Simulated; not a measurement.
**A computed series for Cs: response to strain**

Start from Cs in the bcc (W type) structure (space group Im-3m, No. 229; relaxed with 0.1 eV smearing).

```xyz
1
Lattice="-3.0806 3.0806 3.0806 3.0806 -3.0806 3.0806 3.0806 3.0806 -3.0806" Properties=species:S:1:pos:R:3 pbc="T T T"
Cs     0.0000     0.0000     0.0000
```

Cartesian axes are those of the cell as printed.

Strains are applied to the cell and any free atomic positions relax; under biaxial strain the out-of-plane vector relaxes too.

Calculations: PBE, no spin-orbit coupling.

Candidates:
(a) biaxial strain −0.42 %, plane normal [111], relaxed out of plane
(b) biaxial strain −1.25 %, plane normal [111], relaxed out of plane
(c) biaxial strain −1.67 %, plane normal [111], relaxed out of plane
(d) biaxial strain −2.08 %, plane normal [111], relaxed out of plane

Problem. Order them by out-of-plane strain, highest first.

Solution. (d) biaxial strain −2.08 %, plane normal [111], relaxed out of plane (+1.04 %), (c) biaxial strain −1.67 %, plane normal [111], relaxed out of plane (+0.83 %), (b) biaxial strain −1.25 %, plane normal [111], relaxed out of plane (+0.62 %), (a) biaxial strain −0.42 %, plane normal [111], relaxed out of plane (+0.21 %)

Stability against distortions was not tested. All final runs are without spin polarisation.
